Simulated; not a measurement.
Br on the 1x1 (110) surface of bcc W, one in a 1x1 cell, energies for each (7.2 Å²). Neighbouring Br atoms are only 2.8 Å apart, so they repel each other strongly: binding is far weaker than for a lone Br, and the order of sites may differ from its. Energies are against ½ Br2(g), without zero-point or thermal terms; each row is named by its start.

Computed with PBE (plane waves to 420 eV, PAW).

### Question
Which site binds most strongly?
A) bridge W-W (span 2.8 Å)
B) hollow W-W-W
C) top W

### Answer
C, top W. Adsorption energies: top W -0.39 eV; bridge W-W (span 2.8 Å) -0.22 eV; hollow W-W-W -0.12 eV.
